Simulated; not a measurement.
hypothetical P4_2/nmc SnO2 with two functionals, strain tensor (xx, yy, zz, yz, xz, xy) = (−2.38, +1.04, −0.69, −1.17, −0.39, −0.15) %

The reference is SnO₂ (space group P4_2/nmc, No. 137; a = 3.593 Å, c = 5.532 Å; a hypothetical phase, not in the database extracts checked; a tetragonally distorted fluorite type, each Sn with four shorter and four longer Sn–O contacts). Axes: x, y, z lie along a, b, c of the conventional cell.

(Cell as relaxed with PBE.)

Levels (PAW): PBE (420 eV, scalar-relativistic without spin-orbit coupling); PBEsol (420 eV, scalar-relativistic without spin-orbit coupling).

Each level relaxes its own structure.

```
base                        PBE      PBEsol
-------------------  ----------  ----------
volume per atom        11.90 Å³    11.40 Å³
lattice parameter a  6.789 bohr  6.723 bohr
band gap                0.79 eV     0.93 eV
```

The change: strain tensor (xx, yy, zz, yz, xz, xy) = (−2.38, +1.04, −0.69, −1.17, −0.39, −0.15) %, atoms relaxed at fixed cell.

| quantity | PBE | PBEsol |
|---|---|---|
| smallest direct gap | 0.87 eV | 1.09 eV |
| band gap | 0.82 eV | 1.03 eV |
| pressure (mean of the normal stresses, compression positive) | 3.53 GPa | 4.00 GPa |
| energy relative to the base (free energy F) | +2.3 meV/atom | +3.0 meV/atom |

PBE's smallest direct gap lies 0.212 eV below PBEsol's; PBE's band gap lies 0.21 eV below PBEsol's; PBE's pressure lies 0.47 GPa below PBEsol's; PBE's energy relative to the base lies 0.7 meV/atom below PBEsol's. Neither level is exact; PBEsol is the comparison here, not a measurement.

Stability against distortions was not tested. No dispersion term is included.
